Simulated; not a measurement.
A 33-atom cell of F interstitial in fcc Pd, charge 0, off equilibrium (a step of a relaxation). The numbers are results of PBE, PAW (plane waves to 420 eV), not measurements. 6×6×6 shifted k-points, no spin polarisation. The relaxation began from host sites. No random moves were made, so the site's symmetry is held. Other starts of this defect can end lower.

```
33
Lattice="7.887 0.000 0.000 0.000 7.887 0.000 0.000 0.000 7.887" Properties=species:S:1:pos:R:3 pbc="T T T"
Pd     0.000     0.000    -0.152
Pd     0.000     2.124     1.972
Pd     2.124     0.000     1.972
Pd     1.991     1.991    -0.019
Pd     0.000     0.000     4.096
Pd     0.000     1.999     5.915
Pd     1.999     0.000     5.915
Pd     1.991     1.991     3.963
Pd     0.000     3.944    -0.027
Pd     0.000     5.763     1.972
Pd     1.999     3.944     1.972
Pd     1.991     5.896    -0.019
Pd     0.000     3.944     3.971
Pd     0.000     5.888     5.915
Pd     1.978     3.944     5.915
Pd     1.991     5.896     3.963
Pd     3.944     0.000    -0.027
Pd     3.944     1.999     1.972
Pd     5.763     0.000     1.972
Pd     5.896     1.991    -0.019
Pd     3.944     0.000     3.971
Pd     3.944     1.978     5.915
Pd     5.888     0.000     5.915
Pd     5.896     1.991     3.963
Pd     3.944     3.944    -0.006
Pd     3.944     5.888     1.972
Pd     5.888     3.944     1.972
Pd     5.896     5.896    -0.019
Pd     3.944     3.944     3.950
Pd     3.944     5.909     5.915
Pd     5.909     3.944     5.915
Pd     5.896     5.896     3.963
F      0.000     0.000     1.972
```

Question: Which atoms (counted from 1) feel the largest forces, and how much energy is released by the end of this relaxation?

Answer: 
```json
[
 {"atom": "Pd1", "Fx": "0.00", "Fy": "0.00", "Fz": "-1.22", "size (eV/Å)": "1.22"},
 {"atom": "Pd2", "Fx": "0.00", "Fy": "1.22", "Fz": "0.00", "size (eV/Å)": "1.22"},
 {"atom": "Pd3", "Fx": "1.22", "Fy": "0.00", "Fz": "0.00", "size (eV/Å)": "1.22"},
 {"atom": "Pd5", "Fx": "0.00", "Fy": "0.00", "Fz": "1.22", "size (eV/Å)": "1.22"},
 {"atom": "Pd10", "Fx": "0.00", "Fy": "-1.22", "Fz": "0.00", "size (eV/Å)": "1.22"},
 {"atom": "Pd19", "Fx": "-1.22", "Fy": "0.00", "Fz": "0.00", "size (eV/Å)": "1.22"}
]
```
Relaxation lowers the energy by 0.40 eV.
